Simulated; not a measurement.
MgSe (P6₃mc, No. 186, 4 atoms in the cell; start mp-1018040; a measured phase of this formula has another space group), treated with r²SCAN (plane waves, PAW).

Settings: plane-wave cutoff 560 eV, 12×12×6 k mesh (along the axes of the cell as run), Fermi–Dirac smearing 0.01 eV, scalar-relativistic PAW data made under PBE.

Cell (relaxed at this level):

MgSe is taken in the hexagonal space group P6₃mc (No. 186), the wurtzite structure, Pearson symbol hP4. Lattice parameters: a = b = 4.222 Å, c = 6.815 Å, α = β = 90.00°, γ = 120.00°. Mg on 2b is coordinated by 4 Se at 2.574–2.580 Å (tetrahedral). Se on 2b is surrounded by 4 Mg at 2.574–2.580 Å (tetrahedral). (Neighbours: up to the widest gap in distance over summed covalent radii, below 1.35, at either atom; cation-cation and far metal-metal contacts left out.)

Task: What does this level give for the band gap?

Result: 
band gap: 3.36 eV (direct)

Spin–orbit coupling is not included.

Computed values are for the static lattice.

A start named mp-… is a Materials Project structure, which need not be a measured phase.
